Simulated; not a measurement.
N on the 1x1 (111) surface of fcc Ag, one in a 2x2 cell, energies for each (29.8 Å²). Energies are against ½ N2(g), without zero-point or thermal terms; each row is named by its start.

Level of theory: PBE (plane waves to 420 eV, PAW).

Slab: 17 atoms, 7.1 Å thick at the start under the adsorbate (thin: gaps and levels are the slab's own); k 6x6x1, smearing 0.1 eV, dipole-corrected; 8 atoms held, the rest relaxed; each run with such symmetry as its start has; spin-polarised, no spin-orbit, no U, no dispersion correction.

A negative adsorption energy means that the adsorbate is more stable on the surface than in its reference. Starts that drift may end in the same place. Heights count from the host atoms within 0.3 Å of the top one.

```json
[
 {"starting site": "top Ag", "E_ads (eV)": "4.44", "height (Å)": "2.07", "nearest host atom (Å)": "Ag 2.04", "bonded to": "Ag", "Δ work function (eV)": "1.35", "lateral drift (Å)": "0.0", "moment (μB)": "2.1"},
 {"starting site": "hollow Ag-Ag-Ag over Ag at depth 2.4 Å", "E_ads (eV)": "3.17", "height (Å)": "1.10", "nearest host atom (Å)": "Ag 2.07", "bonded to": "3 Ag", "Δ work function (eV)": "1.10", "lateral drift (Å)": "0.0", "moment (μB)": "0.0"},
 {"starting site": "hollow Ag-Ag-Ag over Ag at depth 4.7 Å", "E_ads (eV)": "3.03", "height (Å)": "1.10", "nearest host atom (Å)": "Ag 2.06", "bonded to": "3 Ag", "Δ work function (eV)": "1.11", "lateral drift (Å)": "0.0", "moment (μB)": "0.0"},
 {"starting site": "bridge Ag-Ag (span 2.9 Å)", "E_ads (eV)": "3.03", "height (Å)": "1.10", "nearest host atom (Å)": "Ag 2.06", "bonded to": "3 Ag", "Δ work function (eV)": "1.10", "lateral drift (Å)": "0.8", "moment (μB)": "0.0"}
]
```
